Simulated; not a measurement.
A structure of Co, three planes-slab on fcc Cu, six planes-slab (a run towards one local minimum of the spacing) (facing atoms over hollows or bridges; layers strained to one cell; started ferromagnetic) off equilibrium:

```
CELL_PARAMETERS angstrom
      2.49829     0.00000     0.00000
     -1.24915     2.16358     0.00000
      0.00000     0.00000    34.57900
ATOMIC_POSITIONS crystal
  Cu 0.33333 0.66667 0.26027
  Cu 0.66667 0.33333 0.32002
  Cu 0.00000 0.00000 0.37975
  Cu 0.33333 0.66667 0.43950
  Cu 0.66667 0.33333 0.49923
  Cu 0.00000 0.00000 0.55898
  Co 0.66667 0.33333 0.62404
  Co 0.00000 0.00000 0.68188
  Co 0.66667 0.33333 0.73972
```
Starting moments (μB, in the order of the record's atoms Cu Cu Cu Cu Cu Cu Co Co Co): 0.0 0.0 0.0 0.0 0.0 0.0 1.7 1.7 1.7.

Computed with PBE+D3(BJ) (plane waves to 420 eV, PAW). No spin–orbit coupling. Its k-point mesh 21×21×1, Fermi–Dirac width 0.05 eV. A dipole correction is on.

Problem. What forces act on the atoms (eV/Å, in the order given)?

Solution. 
```json
[
 {"atom": "Cu1", "Fx": "0.000", "Fy": "0.000", "Fz": "-0.086"},
 {"atom": "Cu2", "Fx": "0.000", "Fy": "0.000", "Fz": "0.059"},
 {"atom": "Cu3", "Fx": "0.000", "Fy": "0.000", "Fz": "-0.016"},
 {"atom": "Cu4", "Fx": "0.000", "Fy": "0.000", "Fz": "0.010"},
 {"atom": "Cu5", "Fx": "0.000", "Fy": "0.000", "Fz": "-0.012"},
 {"atom": "Cu6", "Fx": "0.000", "Fy": "0.000", "Fz": "0.661"},
 {"atom": "Co7", "Fx": "0.000", "Fy": "0.000", "Fz": "-0.357"},
 {"atom": "Co8", "Fx": "0.000", "Fy": "0.000", "Fz": "0.024"},
 {"atom": "Co9", "Fx": "0.000", "Fy": "0.000", "Fz": "-0.284"}
]
```
